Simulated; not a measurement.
Worked example: self-consistent single point of a (001) slab of Zr (cut from a parent of space group no. 194; 4 atoms in the cell) in the unnamed code.

Level of theory: LDA (PW92), default PAW files made with PBE (plane waves; the unnamed code).

The change in words: vacuum of 5 angstrom (first run: 10 Å). Reference geometry:
```
Zr
1.0
    3.21942     0.00000     0.00000
   -1.60971     2.78810     0.00000
    0.00000     0.00000    17.76890
Zr
4
Direct
  0.00022   0.00443   0.71649
  0.00305   0.99744   0.42843
  0.33019   0.67052   0.28261
  0.66654   0.32761   0.57247
```

Reference input (self-consistent single point, DFT, LDA (PW92), plane waves, default PAW files made with PBE): basis.ecutwfc = 30.9 Ry; kpoints.mp_grid.grid = 7 7 1; hamiltonian.xc = lda; hamiltonian.pseudopotentials = {kind: paw} (the program's default PAW files); scf.occupations.method = gaussian; scf.occupations.width = 0.02 Ry. This run's input differs from it in these lines:

Unnamed-code input:
```diff
@@ -5,8 +5,8 @@
     - [-1.60971100, 2.78810200, 0.00000000]
-    - [0.00000000, 0.00000000, 17.76890000]
+    - [0.00000000, 0.00000000, 12.70958800]
   atoms:
-    - { symbol: Zr, position_ang: [-0.00643080, 0.01235408, 12.73125693] }
-    - { symbol: Zr, position_ang: [0.01394171, -0.00714591, 7.61276536] }
-    - { symbol: Zr, position_ang: [-0.01632247, 1.86948931, 5.02166883] }
-    - { symbol: Zr, position_ang: [1.61852578, 0.91340452, 10.17221549] }
+    - { symbol: Zr, position_ang: [-0.00643080, 0.01235408, 10.20958662] }
+    - { symbol: Zr, position_ang: [-1.59576929, 2.78095609, 5.09109237] }
+    - { symbol: Zr, position_ang: [-0.01632247, 1.86948931, 2.50000138] }
+    - { symbol: Zr, position_ang: [1.61852578, 0.91340452, 7.65054921] }
 basis:
```

The program printed (abridged):

```
SCF iter   1: F=—  HF=-16308.026380 eV  |F-HF|=—  |Δ(HF+E_count)|=         —  Δρ=1.07e-2  dr2=1.91e0  ethr=1.77e-3  ⟨swp⟩=4.2  Hψ=2836  notcnv=0
all-band conjugate gradients solve this SCF's bands
preconditioner: auto → LDOS
SCF iter   2: F=—  HF=-16307.972218 eV  |F-HF|=—  |Δ(HF+E_count)|=   5.42e-2  Δρ=2.18e-3  dr2=1.00e-2  ethr=1.77e-3  ⟨swp⟩=1.0  Hψ=925  notcnv=0
SCF iter   3: F=—  HF=-16307.971445 eV  |F-HF|=—  |Δ(HF+E_count)|=   7.73e-4  Δρ=1.02e-3  dr2=7.57e-3  ethr=2.09e-5  ⟨swp⟩=2.0  Hψ=1229  notcnv=0
SCF iter   4: F=—  HF=-16307.970935 eV  |F-HF|=—  |Δ(HF+E_count)|=   5.10e-4  Δρ=3.07e-4  dr2=9.80e-4  ethr=1.58e-5  ⟨swp⟩=1.0  Hψ=725  notcnv=0
SCF iter   5: F=—  HF=-16307.970903 eV  |F-HF|=—  |Δ(HF+E_count)|=   3.18e-5  Δρ=7.17e-5  dr2=4.38e-5  ethr=2.04e-6  ⟨swp⟩=1.0  Hψ=725  notcnv=0
SCF iter   6: F=—  HF=-16307.970901 eV  |F-HF|=—  |Δ(HF+E_count)|=   2.53e-6  Δρ=1.56e-5  dr2=8.09e-7  ethr=9.13e-8  ⟨swp⟩=1.0  Hψ=725  notcnv=0
SCF iter   7: F=-16307.970901 eV  HF=-16307.970901 eV  |F-HF|=6.90e-8  |Δ(HF+E_count)|=   6.12e-8  Δρ=6.00e-6  dr2=8.84e-8  ethr=2.08e-10  ⟨swp⟩=6.5  Hψ=3189  notcnv=0
SCF 1 converged in 7 iterations: F = -16307.970901 eV  dr2 = 8.84e-8
Free energy (F): -16307.970901 eV
Internal energy: -16307.693928 eV  (E = F + TS)
E sigma→0 (E₀):  -16307.832415 eV
Entropy (-TS):   -0.276972 eV (-69.243 meV/atom)
Fermi energy:    10.505763 eV
--- Forces (eV/Å), atoms counted from 1 ---
  atom   1  Zr     0.00569718    -0.00898286    -0.17992939
  atom   2  Zr    -0.01842331     0.00810883    -0.29630390
  atom   3  Zr     0.01383363    -0.00671787     0.18038941
  atom   4  Zr    -0.00110941     0.00759456     0.29580619
--- Stress (GPa, compression-positive) ---
       -7.492055      -0.076901      -0.009421
       -0.076901      -7.681965      -0.007570
       -0.009421      -0.007570      -7.502478
  P = ⅓ Tr σ = -7.5588 GPa (-75.588 kbar)
  The stress holds the Pulay correction. Without it, at fixed plane waves, as pw.x and ABINIT print it: P = -7.5705 GPa
```

The run converged in 7 iterations. Against the reference run the free energy falls by 82.7 meV/atom and the largest force goes from 0.668 to 0.297 eV/Å. The periodic images of the slab attract each other across the thin vacuum, so this fall is an artefact of the cell and not a more stable surface.

The starting cell was generated: these elements placed on a structure prototype, without a prior relaxation; its layers are stacked ABAC (double hcp), not ABAB as in zirconium's stable hcp phase, which has the same space group. The slab is cut from that crystal, and its faces are unrelaxed. Its atoms were displaced at random.
